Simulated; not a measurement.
# Effective masses and thermopower of Mg2Ge under load (space group I4/mmm)

Consider the following.

```
CELL_PARAMETERS angstrom
      0.00000     3.16093     3.19136
      3.16093     0.00000     3.19136
      3.16093     3.16093     0.00000
ATOMIC_POSITIONS crystal
  Mg 0.75000 0.75000 0.75000
  Mg 0.25000 0.25000 0.25000
  Ge 0.00000 0.00000 0.00000
```

Calculation: r2SCAN with spin-orbit coupling, rigid bands (plane waves, PAW). Condition of this run: biaxial stress xx = yy = 1 GPa (compression positive) (the target of the relaxation). How the cell was made: cell and atoms relaxed with r2SCAN, then loaded as said.

```
Item                                                                                                                                                              Result
---------------------------------------------------------------------------------------------------------------------------------------  -------------------------------
band gap                                                                                                                                                         0.34 eV
electron conductivity mass (300 K, dilute)                                                                                               0.29 (x), 0.29 (y), 0.23 (z) mₑ
hole conductivity mass (300 K, dilute)                                                                                                   0.43 (x), 0.43 (y), 0.49 (z) mₑ
effective density of states N_c (300 K)                                                                                                                      8.3e18 cm⁻³
effective density of states N_v (300 K)                                                                                                                      1.3e19 cm⁻³
density-of-states mass, electrons                                                                                                                                0.48 mₑ
density-of-states mass, holes                                                                                                                                    0.63 mₑ
Seebeck coefficient, n-type 1e19 cm⁻³, 300 K                                                                                                                   -221 μV/K
Seebeck coefficient, p-type 1e19 cm⁻³, 300 K                                                                                                                    308 μV/K
best p-type power factor at 300 K for τ = 10 fs (best axis; densities from 1e16 to 1e21 cm⁻³ tried, whether or not they can be reached)     14.8 μW/(cm·K²) at 3e20 cm⁻³
```

Rigid bands; masses and Seebeck coefficients take one relaxation time τ for all states and one kind of carrier; polarons and phonon drag are left out.
